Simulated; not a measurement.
K (bcc), {123} plane, cut in the gap of 1.41 Å, slip along 1/2<111>. One fault in a tilted periodic cell of 14 layers (19.756 Å high, held); atoms relax along the normal alone, which with the held height raises the peaks somewhat. Slip vector 4.573 Å long. k-points: Γ-centred 10×4×2 mesh; occupations: Fermi-Dirac, 0.10 eV; spin polarisation not allowed. Spin-orbit coupling is left out.

### Question
Estimate the shape of the fault-energy line (peak, inner minima, steepest slope) that PBE returns for this input.

### Answer

- highest fault energy on the line = 30 mJ/m² at 0.50 of the slip
- inner minima (faults that can rest on this line) = none on the points computed
- steepest rise (ideal shear stress of rigid slip, from neighbouring points) = 0.20 GPa
- pressure of the held cell at the peak = 0.04 GPa
(fraction of slip, γ (mJ/m²)): (0.000, 0); (0.056, 1); (0.111, 4); (0.167, 8); (0.222, 12); (0.278, 18); (0.333, 22); (0.389, 26); (0.444, 29); (0.500, 30); (0.556, 30); (0.611, 27); (0.667, 24); (0.722, 19); (0.778, 13); (0.833, 8); (0.889, 4); (0.944, 2)
